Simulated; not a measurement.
We look at the formation energy of Mg3SiO5 (R3m) from the elements. Reaction: Si (diamond) + 3 Mg (hcp) + 5/2 O2 (gas) → Mg3SiO5 (R3m). The sign is products less reactants. The value is per atom of the solid.

Mg3SiO5 (R3m), 27 atoms in the cell; this is a structure built by hand that this text hasn't matched to a measured one, k-point mesh 6×6×6 on the run's own vectors.
```xyz
27
Lattice="-3.2813 5.6834 0.0000 -6.5627 0.0000 0.0000 -3.2813 1.8945 8.1290" Properties=species:S:1:pos:R:3 pbc="T T T"
Si    -3.2813     1.8945     8.5371
O     -8.5211     4.9197     4.7765
O     -4.6042     4.9197     4.7765
O     -6.5627     1.5275     4.7765
Si    -9.8440     5.6834     5.3144
O     -4.5915     2.6509     2.3907
O     -8.5338     2.6509     2.3907
O     -6.5627     6.0650     2.3907
Si    -3.2813     1.8945     2.9836
O     -6.5627     3.7890     1.1779
O     -9.8440     5.6834     2.0813
Mg    -7.9817     4.6082     2.7177
Mg    -5.1437     4.6082     2.7177
Mg    -6.5627     2.1504     2.7177
O     -3.2813     1.8945     4.6858
O     -9.8440     5.6834     6.9371
O     -6.5627     3.7890     3.9070
Mg    -5.1909     2.9970     5.2944
Mg    -7.9344     2.9970     5.2944
Mg    -6.5627     5.3729     5.2944
O     -4.6305     2.6734     8.0076
O     -8.4948     2.6734     8.0076
O     -6.5627     6.0200     8.0076
O     -6.5627     3.7890     6.6429
Mg    -4.9547     2.8606     0.0473
Mg    -1.6080     2.8606     0.0473
Mg    -3.2813    -0.0377     0.0473
```

Si (diamond, Fd-3m), 2 atoms in the cell, k-point mesh 10×10×10 on the run's own vectors. Conventional cell: a = 5.4697 Å, b = 5.4697 Å, c = 5.4697 Å, α = 90.00°, β = 90.00°, γ = 90.00°.

Mg (hcp, P6₃/mmc), 2 atoms in the cell, k-point mesh 24×24×12 on the run's own vectors. Conventional cell: a = b = 3.1950 Å, c = 5.1963 Å, α = β = 90.00°, γ = 120.00°.

An isolated O2 molecule (triplet) in a box of 11 × 11 × 13 Å.

Computed with an electronic-structure code (plane waves, PAW), its PAW set soft_1, cutoff 420 eV. The structures are at rest with PBE; other levels are single points on them. HSE06 runs on coarser k-point meshes, mended by the PBE difference between the two meshes. Some cells are metallic or hold partly filled levels, where a hybrid on a coarse mesh is less sure. Neutral cells; Fermi-Dirac smearing of at most 0.10 eV in the solids, energies taken to zero width. The lattices are those relaxed with PBE, so at other levels the solids can be strained, which adds to the spread. Larger cells are relaxed from a start prepared with the learned potential CHGNet, on a coarser mesh till forces fall under 0.03 eV/Å, which some starts already meet. A dispersion term (D3(BJ), or D4 for r2SCAN) was computed beside these levels and is taken off wherever the name lacks it. Space groups of crystals are read within 0.01 Å. Nuclei at rest; no vibrational terms. No structure search was made; lower ones may exist.

What value does PBE give?

-2.61 eV/atom, for Si (diamond) + 3 Mg (hcp) + 5/2 O2 (gas) → Mg3SiO5 (R3m).

How does the value move with the functional?


```
Functional  value (eV/atom)  less PBE
----------  ---------------  --------
HSE06                 -2.71     -0.10
```

The levels shown span 0.10 eV/atom, from HSE06 (-2.71) to PBE (-2.61).

The program is a quantum-chemistry and plane-wave code.
